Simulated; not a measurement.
Base system: SrTiO3 in the cubic perovskite structure (space group Pm-3m, No. 221; a = 3.936 Å). Axes: x, y, z lie along the cube axes.

Structures relaxed with PBE (plane waves to 420 eV, PAW, without spin-orbit coupling).

Base:

Simulated powder pattern, Cu Kα1, λ = 1.54056 Å (kinematic, ideal powder, no thermal factors, no anomalous dispersion; the 14 strongest lines at most, above 2 %, up to 2θ = 90°):

```tsv
2θ (°)	I/Imax (%)	hkl
22.57	3.8	(100)
32.13	100	(110)
39.62	21	(111)
46.08	41	(200)
51.90	2.9	(210)
57.28	38	(211)
67.21	23	(220)
76.46	16	(310)
80.93	6.3	(311)
85.35	7.7	(222)
```

One thing is altered: the cell is stretched by 1.80 % along z with no lateral relaxation; the atoms relax in the strained cell.

After the change:

Simulated powder pattern, Cu Kα1, λ = 1.54056 Å (kinematic, ideal powder, no thermal factors, no anomalous dispersion; the 14 strongest lines at most, above 2 %, up to 2θ = 90°):

```json
[
 {"2θ (°)": "31.84", "I/Imax (%)": "100", "hkl": "(101)"},
 {"2θ (°)": "32.13", "I/Imax (%)": "49", "hkl": "(110)"},
 {"2θ (°)": "39.38", "I/Imax (%)": "32", "hkl": "(111)"},
 {"2θ (°)": "45.22", "I/Imax (%)": "22", "hkl": "(002)"},
 {"2θ (°)": "46.08", "I/Imax (%)": "40", "hkl": "(200)"},
 {"2θ (°)": "56.55", "I/Imax (%)": "19", "hkl": "(112)"},
 {"2θ (°)": "57.10", "I/Imax (%)": "37", "hkl": "(211)"},
 {"2θ (°)": "66.54", "I/Imax (%)": "24", "hkl": "(202)"},
 {"2θ (°)": "67.21", "I/Imax (%)": "11", "hkl": "(220)"},
 {"2θ (°)": "75.03", "I/Imax (%)": "8.2", "hkl": "(103)"},
 {"2θ (°)": "76.30", "I/Imax (%)": "7.8", "hkl": "(301)"},
 {"2θ (°)": "76.46", "I/Imax (%)": "7.8", "hkl": "(310)"},
 {"2θ (°)": "80.78", "I/Imax (%)": "6.2", "hkl": "(311)"},
 {"2θ (°)": "84.74", "I/Imax (%)": "11", "hkl": "(222)"}
]
```

The indices refer to the base's conventional cell; one index is shown for lines that coincide. The space group is now P4/mmm (No. 123).

No phonon test of stability was made. All final runs are without spin polarisation. Many cubic perovskites are stable only at high temperature; tilts and polar distortions were not tested.

The program is a code for electronic structure.
